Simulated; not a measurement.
Start of a relaxation of (BeTe)8/(MgS)6 zinc blende (001) superlattice on Si (MgS held in this type, which need not be the stable form):

```
CELL_PARAMETERS angstrom
      3.86904     0.00000     0.00000
      0.00000     3.86904     0.00000
      0.00000     0.00000    40.73525
ATOMIC_POSITIONS crystal
  Be 0.00000 0.00000 0.00000
  Te 0.50000 0.00000 0.03554
  Be 0.50000 0.50000 0.07107
  Te 0.00000 0.50000 0.10661
  Be 0.00000 0.00000 0.14214
  Te 0.50000 0.00000 0.17768
  Be 0.50000 0.50000 0.21321
  Te 0.00000 0.50000 0.24875
  Be 0.00000 0.00000 0.28428
  Te 0.50000 0.00000 0.31982
  Be 0.50000 0.50000 0.35536
  Te 0.00000 0.50000 0.39089
  Be 0.00000 0.00000 0.42643
  Te 0.50000 0.00000 0.46196
  Be 0.50000 0.50000 0.49750
  Te 0.00000 0.50000 0.53303
  Mg 0.00000 0.00000 0.56878
  S  0.50000 0.00000 0.60473
  Mg 0.50000 0.50000 0.64068
  S  0.00000 0.50000 0.67663
  Mg 0.00000 0.00000 0.71259
  S  0.50000 0.00000 0.74854
  Mg 0.50000 0.50000 0.78449
  S  0.00000 0.50000 0.82045
  Mg 0.00000 0.00000 0.85640
  S  0.50000 0.00000 0.89235
  Mg 0.50000 0.50000 0.92830
  S  0.00000 0.50000 0.96426
```

Calculation: PBE (plane waves to 420 eV, PAW). Spin–orbit coupling is left out. Its k-point mesh 6×6×1, Fermi–Dirac width 0.01 eV.

Held fixed: cell quantities a, b, angles; free forces relaxed under 0.02 eV/Å.

Question: What does it relax into, and how much energy is released?

Answer: The energy falls by 1.104 eV, and the end has space group Pmm2, which the start had and the run cannot lower.

```
CELL_PARAMETERS angstrom
      3.86904     0.00000     0.00000
      0.00000     3.86904     0.00000
      0.00000     0.00000    41.24983
ATOMIC_POSITIONS crystal
  Be 0.00000 0.00000 0.99835
  Te 0.50000 0.00000 0.03384
  Be 0.50000 0.50000 0.06887
  Te 0.00000 0.50000 0.10403
  Be 0.00000 0.00000 0.13921
  Te 0.50000 0.00000 0.17434
  Be 0.50000 0.50000 0.20953
  Te 0.00000 0.50000 0.24467
  Be 0.00000 0.00000 0.27986
  Te 0.50000 0.00000 0.31500
  Be 0.50000 0.50000 0.35020
  Te 0.00000 0.50000 0.38533
  Be 0.00000 0.00000 0.42052
  Te 0.50000 0.00000 0.45568
  Be 0.50000 0.50000 0.49095
  Te 0.00000 0.50000 0.52562
  Mg 0.00000 0.00000 0.57252
  S  0.50000 0.00000 0.60890
  Mg 0.50000 0.50000 0.64529
  S  0.00000 0.50000 0.68150
  Mg 0.00000 0.00000 0.71783
  S  0.50000 0.00000 0.75405
  Mg 0.50000 0.50000 0.79037
  S  0.00000 0.50000 0.82659
  Mg 0.00000 0.00000 0.86292
  S  0.50000 0.00000 0.89914
  Mg 0.50000 0.50000 0.93544
  S  0.00000 0.50000 0.97194
```
